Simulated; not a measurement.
**bcc Ca (high-temperature phase)**

Level of theory: revPBE (PAW).

Settings: plane-wave cutoff 520 eV, scalar-relativistic PAW data made under PBE.

Cell: relaxed at this level.

| Item | Result |
|---|---|
| equilibrium volume per atom | 43.99 Å³/atom |
| lattice constant a | 4.448 Å |

Note: symmetry holds this phase in the static calculation, where it need not be a minimum.

Computed values are for the static lattice.

The program is a code for electronic structure.
